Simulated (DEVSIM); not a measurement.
Device: Mo/ZrO2/n-Ge capacitor, at 300 K.

| layer (left to right) | material | thickness (nm) | Nd (cm⁻³) |
|---|---|---|---|
| 1 | ZrO2 | 25.0 | - |
| 2 | Ge | 4300 | 1.9e16 |

Metal gate on the left, work function 4.6 eV. Fixed charge at the semiconductor interface 4.5e11 cm⁻² (in units of +e); no interface traps.

This is a model device: material constants are rounded textbook-type values typed into the input, and sizes, dopings and lifetimes were drawn at random. Values at 300 K; Nc and Nv go as T^1.5, mobilities as T to minus their exponent, the gap by Varshni's rule with the affinity fixed.

```tsv
parameter	ZrO2	Ge
gap (eV)	5.7	0.664
affinity (eV)	2.6	4
permittivity	25	16
Nc (cm⁻³)	-	1.04e19
Nv (cm⁻³)	-	6e18
Varshni α (eV/K)	-	0.000477
Varshni β (K)	-	235
```

Model (solved in DEVSIM): 1D Poisson equation in equilibrium, Boltzmann statistics, complete ionisation; no quantum confinement or tunnelling. Metal contacts follow the ideal Schottky-Mott rule: no Fermi-level pinning, no interface dipoles.

Base results: minimum of the low-frequency capacitance (μF/cm²) 0.0892; flat-band voltage (V) 0.36; threshold voltage (band bending 2φF) (V) -0.06; capacitance of the dielectric stack (μF/cm²) 0.885.

Task: What follows from this one change: ZrO2 thickness 0.025 → 0.021 μm?

Result: minimum of the low-frequency capacitance little changed (0.0893 μF/cm²); flat-band voltage 0.36 → 0.37 V; threshold voltage (band bending 2φF) -0.06 → -0.04 V; capacitance of the dielectric stack 0.885 → 1.05 μF/cm².

Task: What follows from this one change: temperature 300 → 350 K?

Result: minimum of the low-frequency capacitance 0.0892 → 0.110 μF/cm²; flat-band voltage 0.36 → 0.32 V; threshold voltage (band bending 2φF) -0.06 → 0.00 V; capacitance of the dielectric stack little changed (0.885 μF/cm²).

Task: What follows from this one change: interface trap density 0 → 1e+12 cm^-2 eV^-1?

Result: minimum of the low-frequency capacitance 0.0892 → 0.200 μF/cm²; flat-band voltage 0.36 → 0.39 V; threshold voltage (band bending 2φF) -0.06 → -0.09 V; capacitance of the dielectric stack little changed (0.885 μF/cm²).
